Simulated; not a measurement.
For SbO2 (C2/c, No. 15, 12 atoms in the cell; start mp-1819; the structure of β-Sb2O4, clinocervantite, a known phase; the α phase, cervantite, has another space group), PBE (plane waves, PAW) gives:

```
Quantity                              Value
---------------------------  --------------
equilibrium volume per atom   13.52 Å³/atom
enthalpy of formation        -1.307 eV/atom
```

**Question.** What does PBE-D3(BJ) (plane waves, PAW) give for the same quantities?

**Answer.** 
- equilibrium volume per atom: 12.96 Å³/atom (decreases by 4.1 %)
- formation enthalpy: -1.395 eV/atom (moves by -0.088 eV/atom)

Changes are worked out from the printed values.

Unless a cell is named, each level is at its own relaxed cell (PBE 13.52, PBE-D3(BJ) 12.96 Å³/atom).

Levels without +SOC leave out spin–orbit coupling, which shifts energies and cells of such heavy elements.

Caveats: the relaxation could not lower the start's symmetry, so the cell can be a saddle point above a distorted one (PBE, PBE-D3(BJ)). The program's density-functional and Hartree–Fock values are scalar-relativistic unless marked +SOC, with PAW data made under PBE.

A start named mp-… is a Materials Project structure, which need not be a measured phase.
